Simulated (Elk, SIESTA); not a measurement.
An Elk input for a self-consistent single point of AgGaSe2 (P1, 8 atoms in the cell) (DFT, PBE, all-electron FP-LAPW, Elk's shipped species files, default APW+lo basis):

```
tasks
  0

xctype
  20

rgkmax
  7.0

rmtscf
  0.87

stype
  3

swidth
  0.000734986

avec
   -5.5770976890    5.5770976890   10.1300205102
    5.5770976890   -5.5770976890   10.1300205102
    5.5770976890    5.5770976890  -10.1300205102

atoms
  3   : nspecies
  'Ga.in'   : spfname
  2   : natoms; atposl, bfcmt below
  0.5036760000  0.5079570000  0.0197270000    0.0 0.0 0.0
  0.2531850000  0.7384220000  0.4850260000    0.0 0.0 0.0
  'Ag.in'   : spfname
  2   : natoms; atposl, bfcmt below
  -0.0025310000  0.0033600000  -0.0057660000    0.0 0.0 0.0
  0.7521190000  0.2424460000  0.4972680000    0.0 0.0 0.0
  'Se.in'   : spfname
  4   : natoms; atposl, bfcmt below
  0.8768310000  0.8402780000  0.4695890000    0.0 0.0 0.0
  0.1544600000  0.6273290000  0.0350240000    0.0 0.0 0.0
  0.3812580000  0.4210950000  0.5450750000    0.0 0.0 0.0
  0.5810020000  0.1191110000  0.9540570000    0.0 0.0 0.0

ngridk
  3 3 3
```

Question: Translate this input to SIESTA.

Answer: This is the input that was run; spellings and numerical settings could be chosen otherwise.

```
# files in the folder: Ga.psml Ag.psml Se.psml (PseudoDojo PBE standard)
SystemName  AgGaSe2
SystemLabel AgGaSe2

NumberOfAtoms                8
NumberOfSpecies              3
%block ChemicalSpeciesLabel
  1 31 Ga
  2 47 Ag
  3 34 Se
%endblock ChemicalSpeciesLabel
LatticeConstant              6.793806 Ang
%block LatticeVectors
    -0.434406428    0.434406428    0.789038721
     0.434406428   -0.434406428    0.789038721
     0.434406428    0.434406428   -0.789038721
%endblock LatticeVectors
AtomicCoordinatesFormat      Bohr
%block AtomicCoordinatesAndAtomicSpecies
     0.133894961    0.086143851   10.048028124  1
     5.411251535   -0.001176768    5.131675920  1
     0.000697137   -0.065012228    0.066807485  2
    -0.069183897    5.615808324    5.037628810  2
     2.415084075    2.822803379   12.637403187  3
     2.832568877   -2.441904338    7.564744766  3
     3.262111363    2.817761682    2.606231417  3
     2.744857861    7.896880319   -2.572457928  3
%endblock AtomicCoordinatesAndAtomicSpecies

XC.functional                GGA
XC.authors                   PBE
PAO.BasisSize                DZP
PAO.EnergyShift              0.01 Ry
MeshCutoff                   350 Ry
%block kgrid.MonkhorstPack
    3   0   0  0.0
    0   3   0  0.0
    0   0   3  0.0
%endblock kgrid.MonkhorstPack
OccupationFunction           FD
ElectronicTemperature        20.0 meV

MaxSCFIterations             150
SCF.Mixer.Method             Pulay
SCF.Mixer.Weight             0.1
SCF.Mixer.History            6
SCF.DM.Tolerance             1.0E-05
Diag.ParallelOverK           true
WriteForces                  true
```

Basis settings and potentials, where a program has them, do not carry over. This input uses DFT, GGA PBE, numerical atomic orbitals DZP, PseudoDojo PBE standard norm-conserving potentials (rewritten from UPF to PSML).

The starting cell has typed, rounded lattice constants, without a prior relaxation at this level. Its lattice was rescaled by a random factor within 2.5 % of one. For this run, on top of that: atoms moved at random.
